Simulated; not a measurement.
The reference is HgF$_{2}$ in the fluorite structure (space group Fm-3m, No. 225; a = 5.539 Å). Axes: x, y, z lie along the cube axes.

Computed with DFT with PBEsol, PAW potentials and a 420 eV plane-wave cutoff, no spin-orbit coupling.

Modification: an isotropic linear strain of −0.50 %; the atoms relax in the strained cell.

Question: Predict the stress tensor and what it implies for the stiffness.

Answer: Stress of the strained cell less that of the base (GPa, compression positive):
```
   1.59    0.00    0.00
   0.00    1.59    0.00
   0.00    0.00    1.59
```

Then B = −ΔP/(ΔV/V₀) with ΔV/V₀ = -0.0149 gives secant stiffness values (nonlinear terms included at this strain): B ≈ 106 GPa.

Whether these cells are dynamically stable was not tested.
